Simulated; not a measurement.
Consider Mg$_{2}$Ge in the anti-fluorite structure (space group Fm-3m, No. 225; a = 6.364 Å).

Levels (PAW): PBEsol (420 eV, no spin-orbit coupling); r2SCAN (500 eV, spin-orbit coupling left out).

The geometry is relaxed with PBEsol.

PBEsol pressure: 0.00 GPa
PBEsol lowest conduction level above the VBM at special points: X 0.08 eV; U 0.69 eV; K 0.69 eV; Γ 1.03 eV
PBEsol gap character: indirect, Γ → X

Q: What does r2SCAN give at this geometry for the pressure, lowest conduction level above the VBM at special points, gap character and hole mass?

A: The pressure goes from zero to 0.07 GPa; the lowest conduction level above the VBM at special points becomes X 0.44 eV; U 1.08 eV; K 1.08 eV; Γ 1.67 eV (PBEsol: X 0.08 eV; U 0.69 eV; K 0.69 eV; Γ 1.03 eV); the gap character stays indirect, Γ → X; the hole mass (degenerate bands, along [100]) amounts to 0.11, 0.34, 0.34 mₑ (at Γ).

Single points use the geometry relaxed with PBEsol. Their cutoffs differ, which shifts pressures a little. Masses are band curvatures over ±0.01 Å⁻¹ around the edge. No phonon test of stability was made. A zero or small gap of Mg2Ge can be the functional's error rather than a property of the material.
